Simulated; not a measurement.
# Mn3SnN, response to strain

Take Mn3SnN in the anti-perovskite structure (space group Pm-3m, No. 221; ferromagnetic) as the base.

```
Mn3SnN
1.0
    3.81665     0.00000     0.00000
    0.00000     3.81665     0.00000
    0.00000     0.00000     3.81665
Mn Sn N
3 1 1
Cartesian
  0.00000   1.90832   1.90832
  1.90832   0.00000   1.90832
  1.90832   1.90832   0.00000
  0.00000   0.00000   0.00000
  1.90832   1.90832   1.90832
```

Cartesian axes are those of the cell as printed.

Strains are applied to the cell and any free atomic positions relax; under biaxial strain the out-of-plane vector relaxes too; under stress the whole cell relaxes.

Calculations: unnamed code, PBEsol, PAW, cutoff 420 eV, without spin-orbit coupling.

Notes on the quantities. energy relative to the base: free energy F.

| change | space group | largest site moment | energy relative to the base |
|---|---|---|---|
| base | Pm-3m (No. 221) | 0.75 μB | 0 meV/atom |
| biaxial strain −2.11 %, plane normal [001], relaxed out of plane | P4/mmm (No. 123) | 0.83 μB | +16 meV/atom |
| biaxial strain +1.90 %, plane normal [001], relaxed out of plane | P4/mmm (No. 123) | 0.88 μB | +11 meV/atom |
| tensor shear ε_xz = +0.76 % | Cmmm (No. 65) | 0.75 μB | +1.0 meV/atom |
| uniaxial stress, 8 GPa compression along z | P4/mmm (No. 123) | 0.82 μB | +5.4 meV/atom |

Other magnetic orders, which the real material may have, were not ruled out. Without a gap, meshes like the base's 12×12×12 leave anisotropic stresses uncertain by several tenths of a GPa, and small strain energies with them. Stability under load was not tested beyond the relaxation.
